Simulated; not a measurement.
**A computed series for CsSnI3: pressure series**

The reference is CsSnI3 in the cubic perovskite structure (space group Pm-3m, No. 221).

```yaml
crystal:
  lattice:
    - [6.27133, 0.00000, 0.00000]
    - [0.00000, 6.27133, 0.00000]
    - [0.00000, 0.00000, 6.27133]
  atoms:
    - { symbol: Cs, position: [0.00000, 0.00000, 0.00000] }
    - { symbol: Sn, position: [0.50000, 0.50000, 0.50000] }
    - { symbol: I, position: [0.00000, 0.50000, 0.50000] }
    - { symbol: I, position: [0.50000, 0.50000, 0.00000] }
    - { symbol: I, position: [0.50000, 0.00000, 0.50000] }
```

Cell and atoms are relaxed at each pressure.

All numbers come from plane-wave PAW DFT at the PBE level (unnamed code 420 eV), no spin-orbit coupling.

Computed cases, in order: pressure −2 GPa; pressure −1 GPa; 0 GPa (base); pressure 3 GPa; pressure 7 GPa; pressure 15 GPa; pressure 30 GPa; pressure 50 GPa; pressure 75 GPa; pressure 100 GPa.

Between which two neighbouring cases does the band gap open or close?

Between 0 GPa (base) (0.45 eV) and pressure 3 GPa (zero). The whole series: pressure −2 GPa: 1.15 eV; pressure −1 GPa: 0.78 eV; 0 GPa (base): 0.45 eV; pressure 3 GPa: zero; pressure 7 GPa: zero; pressure 15 GPa: zero; pressure 30 GPa: zero; pressure 50 GPa: zero; pressure 75 GPa: zero; pressure 100 GPa: zero.

The mesh was chosen for an insulator and is coarse for the gapless case. Spin-orbit coupling, missing from the scalar runs, can matter with I. Load acts through the strain it causes; cell and atoms are relaxed under it. No phonon test of stability was made. Competing high-pressure phases were not computed. All final runs are without spin polarisation. Many cubic perovskites are stable only at high temperature; tilts and polar distortions were not tested. The zero or small gap of CsSnI3 under pressure 3 GPa, CsSnI3 under pressure 7 GPa, CsSnI3 under pressure 15 GPa and CsSnI3 under pressure 30 GPa can change with the level of theory.
